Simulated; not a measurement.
Subject: the formation energy of SiGeC2 (P-4m2) from the elements. Reaction: 2 C (graphite) + Si (diamond) + Ge (diamond) → SiGeC2 (P-4m2). Negative: the products are lower in energy. The value is per atom of the solid.

SiGeC2 (P-4m2), 4 atoms in the cell; this is a structure built by hand that this text hasn't matched to a measured one, k-point mesh 10×10×8 on the run's own vectors.
```yaml
crystal:
  lattice:
    - [3.15624, 0.00000, 0.00000]
    - [0.00000, 3.15624, 0.00000]
    - [0.00000, 0.00000, 4.45559]
  atoms:
    - { symbol: Si, position: [0.00000, 0.00000, 0.00000] }
    - { symbol: C, position: [0.50000, 0.00000, 0.23553] }
    - { symbol: Ge, position: [0.50000, 0.50000, 0.50000] }
    - { symbol: C, position: [0.00000, 0.50000, 0.76447] }
```

C (graphite, P6₃/mmc), 4 atoms in the cell, k-point mesh 18×18×6 on the run's own vectors. Conventional cell: a = 2.465 Å, b = 2.465 Å, c = 6.741 Å, α = 90.00°, β = 90.00°, γ = 120.00°.

Si (diamond, Fd-3m), 2 atoms in the cell, k-point mesh 10×10×10 on the run's own vectors. Conventional cell: a = b = c = 5.421 Å, α = β = γ = 90.00°.

Ge (diamond, Fd-3m), 2 atoms in the cell, k-point mesh 10×10×10 on the run's own vectors. Conventional cell: a = b = c = 5.7003 Å, α = β = γ = 90.00°.

Computed with an electronic-structure code (plane waves, PAW), its PAW set soft_1, cutoff 420 eV, 500 eV for r2SCAN. The structures are at rest with PBE+D3(BJ); other levels are single points on them. HSE06 runs on coarser k-point meshes, mended by the PBE difference between the two meshes. Some cells are metallic or hold partly filled levels, where a hybrid on a coarse mesh is less sure. Neutral cells; Fermi-Dirac smearing of at most 0.05 eV in the solids, energies taken to zero width. The lattices are those relaxed with PBE+D3(BJ), so at other levels the solids can be strained, which adds to the spread. A dispersion term (D3(BJ), or D4 for r2SCAN) was computed beside these levels and is taken off wherever the name lacks it. Space groups of crystals are read within 0.01 Å. Nuclei at rest; no vibrational terms.

Q: What is the computed value (PBE)?

A: 0.12 eV/atom, for 2 C (graphite) + Si (diamond) + Ge (diamond) → SiGeC2 (P-4m2).

Q: List the value at the remaining levels and say how far they part.

A: 
| Level | value (eV/atom) | less PBE |
|---|---|---|
| PBE+D3(BJ) | 0.06 | -0.06 |
| r2SCAN+D4 | 0.02 | -0.10 |
| HSE06 | 0.06 | -0.06 |

The levels shown span 0.10 eV/atom, from r2SCAN+D4 (0.02) to PBE (0.12).

The program is a code for electronic structure.
